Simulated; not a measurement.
Substrate model: Si(100) 2x1 dimer surface, one row of 4 dimers, 5 layers, bottom layer H-capped and fixed, every top atom capped by H; cell 7.7 x 15.3 Å; two neighbouring H replaced by OH; about 5 Å thick over the host's atoms, 24 atoms held; the lower dihydride is canted and the layers over it are shifted sideways by a few tenths of an Å, alike in all states. Computed with PBE-D3(BJ) (plane waves to 420 eV, PAW). k mesh 2 x 1 x 1. The slab states were run without spin polarisation. Results hold for this slab, coverage and mesh. No zero-point or entropy terms are included.

Step: the surface fragment of SiCl4 exchanges a second ligand with a neighbouring O-H group, starting from the surface left by an earlier step (SiCl4 exchanges a ligand with a surface O-H group and HCl forms), after HCl has left. Start, atoms near the reaction:

```csv
atom,x (Å),y (Å),z (Å)
Si(32),1.661,8.338,7.622
Si(34),4.084,8.317,7.562
O(62),-2.963,8.380,9.132
O(64),1.072,8.502,9.176
H(65),1.421,7.880,9.838
Si(a0),-2.755,7.600,10.519
Cl(a2),-1.216,6.261,10.416
Cl(a3),3.202,6.537,10.985
Cl(a4),-2.383,8.940,12.000
```

An image on its path:

```
atom     x (Å)  y (Å)   z (Å)
------  ------  -----  ------
Si(32)   1.694  8.326   7.610
Si(34)   4.344  8.325   7.580
O(62)   -1.913  8.395   8.545
O(64)    0.783  8.345   9.069
H(65)    2.126  8.122  10.178
Si(a0)  -0.759  8.167   9.648
Cl(a2)  -0.843  6.276  10.428
Cl(a3)   3.395  7.893  10.546
Cl(a4)  -0.915  9.543  11.147
```

### Question
Which atoms feel the largest forces, and does the image come before the top or after it?

### Answer
```csv
atom,Fx,Fy,Fz (eV/Å)
Cl(a3),-0.53,0.01,0.17
H(65),0.46,-0.11,0.14
Si(a0),0.26,0.04,-0.08
```
The image lies after the top, +0.53 eV over the start.
